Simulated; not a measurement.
## Converging the k-point mesh at a smearing width of 0.05 eV: Hf (P-3m1, 2 atoms in the cell)

```yaml
crystal:
  lattice:
    - [1.60298, -2.77643, 0.00000]
    - [1.60298, 2.77643, 0.00000]
    - [0.00000, 0.00000, 5.07525]
  atoms:
    - { symbol: Hf, position: [0.33333, 0.66667, 0.25985] }
    - { symbol: Hf, position: [0.66667, 0.33333, 0.75000] }
```

Method: PBE (plane waves, PAW).

Base settings: basis.ecutwfc = 420 eV; kpoints.mp_grid.grid = 12 12 7; hamiltonian.xc = pbe; hamiltonian.pseudopotentials = {kind: paw} (the program's default PAW files); scf.occupations.method = fermi_dirac; scf.occupations.width = 0.1 eV.

In this ladder: scf.occupations.width = 0.05 eV.

The second cell is the first with its lattice scaled by 0.98.

Only quantities that move along the ladder and can be compared are tabulated.

The count of work is k-points × plane waves × bands × iterations; it is no time. 

The starting cell has typed, rounded lattice constants, without a prior relaxation at this level. Its lattice was rescaled by up to half a per cent. One atom was moved a little off its site on purpose. The program's pressure includes its estimate of the finite-basis (Pulay) stress.

| kpoints.mp_grid.grid | free energy less the last step's (meV/atom) | energy of the compressed cell less the first (meV/atom) | pressure (GPa) | largest difference of a force vector from the last step's (eV/Å) | count of work / last |
|---|---|---|---|---|---|
| 4 4 3 | 23.10 | 31.36 | 0.20 | 0.017 | 0.0089 |
| 5 5 3 | -0.23 | 23.01 | -0.68 | 0.033 | 0.010 |
| 6 6 4 | 12.46 | 28.12 | 0.08 | 0.049 | 0.024 |
| 7 7 4 | 0.31 | 29.05 | 0.02 | 0.013 | 0.024 |
| 9 9 5 | -1.54 | 25.95 | -0.30 | 0.009 | 0.043 |
| 11 11 6 | 0.46 | 28.23 | 0.00 | 0.002 | 0.071 |
| 13 13 7 | 0.14 | 27.59 | -0.11 | 0.007 | 0.11 |
| 16 16 9 | 0.05 | 27.09 | -0.14 | 0.001 | 0.20 |
| 19 19 11 | 0.01 | 27.26 | -0.14 | 0.000 | 0.33 |
| 23 23 13 | -0.08 | 27.24 | -0.14 | 0.000 | 0.56 |
| 28 28 16 | 0.00 | 27.25 | -0.14 | 0.000 | 1.0 |

Coarsest kpoints.mp_grid.grid that holds the forces within 0.02 eV/Å of the last step, with all finer ones: 7 7 4, at 0.024 of the last step's count of work; the step before is off by 0.049 eV/Å.

Coarsest kpoints.mp_grid.grid that holds the pressure within 0.05 GPa of the last step, with all finer ones: 13 13 7, at 0.11 of the last step's count of work; the step before is off by 0.14 GPa.

Coarsest kpoints.mp_grid.grid that holds the energy of the compressed cell less the first within 0.2 meV/atom of the last step, with all finer ones: 16 16 9, at 0.20 of the last step's count of work; the step before is off by 0.34 meV/atom.

Keys are those of the program.
